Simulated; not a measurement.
Consider a (001) superlattice of 2 layers of GaN and 10 of TaN (both in the rock salt type), in-plane lattice that of GaN; the cell holds Ga2N12Ta10 (GaN and TaN start as flat layers of this type, which need not be the stable form; atoms and period are then relaxed at fixed in-plane lattice with the starting symmetry (P4/nmm) kept, so that atoms move only along the normal and sideways distortions are not tried, and the TaN layers buckle strongly, Ta and N moving apart along the normal).

These are PBE (plane waves to 420 eV, PAW) values and carry that method's errors. Spin–orbit coupling is left out; the runs are not spin-polarised. Its k-point mesh 12×12×2, Fermi–Dirac width 0.05 eV.

**Question.** Predict its period.

**Answer.** 
- period: 28.85 Å (26.88 Å at the start, with flat layers; the buckling goes with the longer period)
- in-plane lattice vector: 3.018 Å
- strain of bulk TaN held on this lattice, in plane and along the normal: -3.38 %, then +2.06 %
